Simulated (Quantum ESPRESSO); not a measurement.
# Converging the SCF threshold: PbI2 (P3m1, 3 atoms in the cell)

```xyz
3
Lattice="4.5828 0.0000 0.0000 -2.2914 3.9688 0.0000 0.0000 0.0000 7.0149" Properties=species:S:1:pos:R:3 pbc="T T T"
Pb     0.0000     0.0000     0.0500
I      0.0000     2.6459     1.8800
I      2.2914     1.3229     5.1349
```

Level of theory: PBE, GBRV 1.5 ultrasoft (PBE) pseudopotentials (plane waves; Quantum ESPRESSO 7.5).

Base settings: ecutwfc = 40 Ry; ecutrho = 200 Ry; occupations = smearing; smearing = fermi-dirac; degauss = 0.000734986 Ry; potentials = {Pb: pb_pbe_v1.uspp.F.UPF, I: i_pbe_v1.uspp.F.UPF}; K_POINTS = automatic 3 3 2 0 0 0; conv_thr = 1e-10 Ry.

The mesh stays at the base's, so the ladder's end is converged at best in this setting alone.

Only quantities that move along the ladder and can be compared are tabulated.

The count of work is k-points × plane waves × bands × iterations; it is no time. 

The starting cell has typed, rounded lattice constants, without a prior relaxation at this level. Its lattice was rescaled by up to half a per cent. One atom was moved a little off its site on purpose.

| conv_thr | free energy less the last step's (meV/atom) | pressure (GPa) | largest difference of a force vector from the last step's (eV/Å) | count of work / last |
|---|---|---|---|---|
| 0.0073 Ry | 6.09 | -2.22 | 0.307 | 0.23 |
| 0.00073 Ry | 0.28 | 0.59 | 0.008 | 0.31 |
| 7.3e-05 Ry | 0.02 | 1.26 | 0.060 | 0.38 |
| 7.3e-06 Ry | 0.02 | 1.26 | 0.060 | 0.38 |
| 7.3e-07 Ry | 0.00 | 1.07 | 0.015 | 0.54 |
| 7.3e-08 Ry | 0.00 | 1.07 | 0.000 | 0.62 |
| 7.3e-09 Ry | 0.00 | 1.07 | 0.000 | 0.69 |
| 7.3e-10 Ry | 0.00 | 1.06 | 0.000 | 0.77 |
| 1e-10 Ry | 0.00 | 1.06 | 0.000 | 0.85 |
| 7.3e-12 Ry | 0.00 | 1.06 | 0.000 | 0.92 |
| 7.3e-14 Ry | 0.00 | 1.06 | 0.000 | 1.0 |

Coarsest conv_thr that holds the forces within 0.005 eV/Å of the last step, with all finer ones: 7.3e-08 Ry; the step before is off by 0.015 eV/Å.

Coarsest conv_thr that holds the pressure within 0.05 GPa of the last step, with all finer ones: 7.3e-07 Ry; the step before is off by 0.20 GPa.

Coarsest conv_thr that holds the free energy within 2 meV/atom of the last step, with all finer ones: 0.00073 Ry, at 0.31 of the last step's count of work; the step before is off by 6.1 meV/atom.
